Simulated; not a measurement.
## K, element substitutions

Consider K in the bcc (W type) structure (space group Im-3m, No. 229; a = 5.279 Å).

Each row replaces one element on all its sites; cell and atoms are relaxed.

Levels (PAW, earlier PAW set): PBE (420 eV, spin-orbit coupling left out); r2SCAN (500 eV, no SOC).

The base cell above is that of PBE; each level relaxes its own structures.

| case | lattice parameter a, PBE | lattice parameter a, r2SCAN |
|---|---|---|
| K → Rb | 10.722 bohr | 10.863 bohr |
| K → Cs | 11.631 bohr | 11.858 bohr |
| K → Na | 7.928 bohr | 7.979 bohr |

PBE lies below r2SCAN in every row, by 0.051 bohr to 0.227 bohr. They put the cases in the same order.

No phonon test of stability was made. The final runs are not spin-polarised.
